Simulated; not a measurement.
# Effect of uniaxial strain ε_xx = +1.00 % on WC

Consider WC (space group P-6m2, No. 187; a = 2.922 Å, c = 2.846 Å; relaxed with 0.1 eV smearing). Axes: x lies along a and z along c of the hexagonal cell.

Modification: the cell is stretched by 1.00 % along x with no lateral relaxation, atoms relaxed at fixed cell.

Computed with PBE/PAW, no SOC. k-mesh 23×23×20 (Γ-centred); smearing 0.1 eV (Fermi–Dirac).

```tsv
quantity	base	changed	shift
volume per atom	10.53 Å³	10.63 Å³	+0.105 Å³
space group	P-6m2 (No. 187)	Amm2 (No. 38)	–
shortest interatomic distance	2.207 Å	2.210 Å	+0.0024 Å
energy relative to the base (free energy F)	0 meV/atom	+2.2 meV/atom	+2.2 meV/atom
pressure (mean of the normal stresses, compression positive)	0.0 GPa	-3.5 GPa	-3.5 GPa
band gap	zero	zero	–
stress (xx, yy, zz, yz, xz, xy; compression positive)	–	(-6.7, -2.2, -1.7, 0.0, 0.0, 0.0) GPa	–
```

Final structure:

```xyz
2
Lattice="2.9517 0.0000 0.0000 -1.4758 2.5309 0.0000 0.0000 0.0000 2.8462" Properties=species:S:1:pos:R:3 pbc="T T T"
W      0.0000    -0.0016     0.0000
C      0.0000     1.6888     1.4231
```

Cost of the whole job for the changed cell (relaxation, final SCF and bands): roughly 120 core-seconds.

Whether these cells are dynamically stable was not tested. All final runs are without spin polarisation.
